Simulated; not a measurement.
# Cu3N under a change: x(Ga) = 0.667, 4 atoms, P4/mmm

Start from Cu$_{3}$N (space group Pm-3m, No. 221; a = 3.765 Å).

The other end (x = 1) is Ga3N (space group Pm-3m, No. 221; a hypothetical phase, not in the database extracts checked): 19.65 Å³/atom, gap zero; this end may not be an ambient phase.

Perturbation: Ga replaces 66.7 % of the Cu, ordered in a cell of 4 atoms (starting symmetry P4/mmm) and fully relaxed.

Method: PBEsol/PAW, no SOC. k-mesh 11×11×13 (Γ-centred); smearing 0.05 eV (Fermi–Dirac), for the changed cell.

- Volume per atom: 17.95 Å³ (base 13.34 Å³)
- Density: 5.02 g/cm³ (base 6.37 g/cm³)
- Shortest interatomic distance: 1.830 Å (base 1.882 Å)
- Band gap: zero (base zero)
- Mixing energy: +0.01 eV/atom (to 0.01 eV only: unlike meshes or grids) (against an end that may be hypothetical)
- Deviation of the volume from the linear (Vegard-type) interpolation: +2.3 %
- Mean first-shell distances: Cu–N 1.830 Å (end compound 1.882 Å), Ga–N 2.214 Å (end compound 2.142 Å)

These are small ordered cells, not random alloys; other orderings at the same x differ. Stability against distortions was not tested. All final runs are without spin polarisation. Under x(Ga) = 0.667, 4 atoms, P4/mmm the cell changed shape so far that it is another structure. Gaps under 0.05 eV, about the width of the smearing, are given as zero. The zero or small gap of Cu3N can change with the level of theory.
